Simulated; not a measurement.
Take a 12-atom supercell of Pb in the fcc (Cu type) structure (space group Fm-3m, No. 225; a = 5.034 Å) at its relaxed geometry as the base.

Calculations: PBE (PAW; 420 eV plane waves; no spin-orbit coupling).

Before the change:

* **Pressure**: 0.1 GPa

It is then changed as follows: one Pb atom is replaced by Ge, atoms relaxed at fixed cell, starting from a slightly rattled geometry.

Tabulated Pauling electronegativity and covalent radius: Pb 2.33, 1.46 Å; Ge 2.01, 1.20 Å.

Question: Estimate the effect on the pressure, shift of the substituted atom off its lattice site and largest displacement of a host atom from its site in the perfect cell.

Answer: The pressure drops by 1.0 GPa (0.1 GPa → -0.9 GPa); the shift of the substituted atom off its lattice site comes out as 0.32 Å; the largest displacement of a host atom from its site in the perfect cell is 0.13 Å.

In so small a cell the defect repeats every few ångströms: this is an ordered compound, not a dilute defect. The final runs are not spin-polarised. The defect cell is not spin-polarised.
